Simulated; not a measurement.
Starting geometry of a relaxation of a model of amorphous Si$_{48}$N$_{60}$, as a machine-learned potential (CHGNet) left it. It is a model cell: composition and starting density were chosen by hand, and all elements were melted together. Formal charges leave 12 electrons over.

```xyz
108
Lattice="10.9145 0.0000 0.0000 0.0000 10.9145 0.0000 0.0000 0.0000 10.9145" Properties=species:S:1:pos:R:3 pbc="T T T"
Si     3.2784     9.6959     9.7027
Si     5.8994    10.2484     3.0671
Si     5.6618     3.3039    10.5213
Si     7.1648     3.4733     6.0900
Si     0.4464     8.3627     9.7026
Si     0.5724     2.6652     7.9952
Si     3.6435     1.4655     3.6231
Si    10.1808     5.6097     9.3055
Si     0.7910     1.6319    10.7534
Si     1.4980     5.2096     3.3940
Si     7.9979     4.8388     3.2023
Si     0.7951     2.2444     4.7951
Si     2.9545     1.4063     6.5395
Si     2.8745     3.5520     1.0171
Si     5.3838     5.5894     1.3788
Si     7.5048     4.8376     8.7202
Si     4.5305     3.9785     3.5131
Si     5.6642     7.3224     9.5077
Si     6.5290     0.2601     0.1532
Si     8.2570    10.2433     3.7114
Si     4.6030     8.5428     1.0715
Si     0.1988     6.3363     1.1879
Si     9.7242    10.0646     0.5606
Si     0.2163     9.8235     3.6585
Si     2.9444     7.0595     5.8303
Si     3.2962     9.0547     3.6550
Si     7.5309     0.2354     6.5576
Si     4.7632     4.7505     7.9058
Si    10.1065     6.7687     4.3562
Si     5.8160     9.6113     8.3440
Si     4.3833     9.9713     5.8757
Si    10.7337     0.7893     2.2149
Si     6.7220     2.0269     4.1951
Si     0.0654     7.0677     7.0908
Si     8.0682     7.4016     7.6470
Si     4.3254     6.3955     3.2638
Si     7.9685    10.1035     9.3860
Si    10.2528    10.8887     8.4250
Si     5.6050     6.0454     6.0254
Si     8.4022     4.6687     0.6839
Si    10.0295     4.2737     6.7772
Si     7.1156     7.4007     4.4929
Si     3.2477     2.1978     9.3007
Si    10.8529     3.6137     2.1918
Si     1.5942     9.2391     1.1904
Si     4.1835     0.9248     0.7287
Si     1.6790     9.4905     7.2420
Si     9.8639     9.3888     6.0458
N      7.4947     3.6151     4.3389
N      8.5575     0.0838     8.0021
N      7.0169     8.9661     3.6277
N      2.7339     6.1569     4.2252
N      6.9792     1.7408     5.9294
N      1.5557     7.8467     6.5823
N      8.2188    10.7909     0.1266
N      0.6829     3.6322     3.7615
N      9.5216     8.0904     7.0746
N      2.5134     1.7954     4.9382
N      8.6306    10.4189     5.4002
N      5.4139     7.2153     0.2965
N      7.1047     0.5795     3.2986
N      8.6075     6.1333     8.7337
N      3.7167     8.5150     5.2385
N      9.6358    10.2023     2.4705
N      0.5949    10.7778     0.8175
N      7.4348     3.9143    10.2430
N      3.1710     1.7227     1.9285
N      3.1244     9.1586     0.4226
N      5.9237     5.7507     8.8020
N     10.9030     2.7418     6.3141
N      1.7257     9.3226     2.9366
N      4.6566     3.2216     9.0289
N     10.8222     2.1964     1.2383
N      9.9250     5.5714     0.1291
N      4.5115     4.2454     0.6079
N      4.0554     6.1896     6.8515
N     10.0317     9.5680     9.6996
N      0.6403     7.9146     0.5186
N      3.0068    10.5977     6.7621
N      2.1216     2.7667    10.5431
N      7.1517     8.4377     8.7969
N      1.7508     9.3102     8.9855
N     10.4302     8.5549     4.5940
N      6.9934     7.1386     6.2966
N      8.3246     4.0222     7.1989
N      0.1516     6.3314     2.9593
N      5.4758    10.2026     1.3129
N      5.6506     6.4872     4.3594
N      0.1535    10.3205     6.9804
N      2.2830     2.2670     7.8526
N      5.7358     1.7717     0.4620
N      0.3099     6.8943     8.8278
N      0.0643     1.3878     9.1671
N      3.5277     0.5403    10.0010
N      5.0740     2.3704     3.8268
N     10.7855     4.2318     8.3856
N     10.5028     5.8027     5.9337
N      4.5213     8.6455     8.9305
N      7.0949     5.2720     1.7124
N      6.3207    10.7779     9.4335
N      1.4861     4.6943     1.5675
N      0.2626     0.7398     3.8901
N      4.2979    10.6269     3.9336
N      8.4577     6.4031     3.9488
N      4.1993     8.0659     2.6359
N      9.2008     4.0867     2.1659
N      5.9177    10.1459     6.6958
N      5.7460     4.3563     6.4837
```

Computed with PBE, scalar-relativistic without spin-orbit coupling (plane waves to 420 eV, PAW). Sampling: the zone centre alone; Fermi-Dirac width 0.02 eV; no spin polarisation. The cell is held.

Bonds are counted up to Si-Si 2.60 Å, Si-N 2.12 Å, N-N 1.70 Å. Two cations that share two anions don't count as bonded, nor two that share one unless they lie closer than Si-Si 2.38 Å.

### Question
What does the relaxation do?

### Answer
The energy falls by 69 meV/atom in 31 steps, and the largest force component goes from 3.89 to 0.022 eV/Å. The calculation finished and met its thresholds. Stress components of up to 6.3 GPa stay. Mean coordination at one set of cut-offs (metal atoms count anions alone where O, N, F or Cl are present): Si 3.92 to 3.98, N 3.07 to 3.05. A later run seeded with moments lost them.

### Question
Which 12 atoms move most, and how (Å, apart from the cell's own change and a common shift)?

### Answer

```
atom     dx     dy     dz
----  -----  -----  -----
Si23  -0.82  -0.91   0.56
Si17  -0.84  -0.03   0.03
N52    0.17   0.64  -0.11
N105   0.35   0.53   0.07
Si26  -0.10  -0.54   0.10
N56   -0.36  -0.22  -0.10
Si14   0.24  -0.23   0.25
Si13   0.34   0.15  -0.02
N101  -0.37  -0.02  -0.03
Si10  -0.14  -0.34  -0.01
Si36   0.06  -0.31   0.14
N103   0.16   0.17   0.24
```
